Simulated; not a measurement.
# Antifluorite Li2S: cohesive energy by level of theory

No measured value is used here.

```csv
level (code),value (eV/atom),cell (Å³/atom)
LDA,3.92,14.38
PBE,3.45,15.48
PBEsol,(withheld),15.07
r²SCAN,3.55,15.36
B3LYP (VWN-RPA form),3.36,15.58
HSE06,3.45,15.21
PBE0,3.45,15.21
Hartree–Fock,(withheld),16.27
```

Some entries are withheld; supply them.


- PBEsol, value (eV/atom): 3.60
- Hartree–Fock, value (eV/atom): 2.59

Free atoms are spin-polarised, in the lowest state found; at levels without +SOC their spin–orbit coupling is left out.  Each level is taken at its own relaxed cell. Cutoffs and k meshes differ between the levels. The program's density-functional and Hartree–Fock values are scalar-relativistic unless marked +SOC, with PAW data made under PBE.
